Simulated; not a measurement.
**SnO2: response to strain**

Start from SnO$_{2}$ in the rutile structure (space group P4_2/mnm, No. 136; a = 4.7224 Å, c = 3.1903 Å). Axes: x, y, z lie along a, b, c of the conventional cell.

Strains are applied to the cell and any free atomic positions relax.

Calculations: LDA, spin-orbit coupling left out.

Notes on the quantities. energy relative to the base: free energy F.

| change | energy relative to the base | hole mass | volume per atom |
|---|---|---|---|
| base | 0 meV/atom | 1.7 mₑ along c, 1.2 mₑ across (at Γ) | 11.86 Å³ |
| uniaxial strain ε_zz = +0.60 % | … | 1.7 mₑ along z, 1.2 mₑ across (at Γ) | 11.93 Å³ |
| uniaxial strain ε_zz = +1.20 % | +2.2 meV/atom | 1.6 mₑ along z, 1.3 mₑ across (at Γ) | 12.00 Å³ |
| uniaxial strain ε_zz = +1.80 % | +4.9 meV/atom | 1.6 mₑ along z, 1.3 mₑ across (at Γ) | 12.07 Å³ |
| uniaxial strain ε_zz = +2.40 % | … | not determined | 12.14 Å³ |
| uniaxial strain ε_zz = +3.00 % | +13 meV/atom | 1.6 mₑ along z, 1.3 mₑ across (at Γ) | 12.21 Å³ |

Task: Complete the table.

Result: 
- uniaxial strain ε_zz = +0.60 %, energy relative to the base: +0.6 meV/atom
- uniaxial strain ε_zz = +2.40 %, energy relative to the base: +8.7 meV/atom

The levels and masses belong to the bands next to the band gap. Effective masses come from finite differences of ±0.01 Å⁻¹. Stability against distortions was not tested.
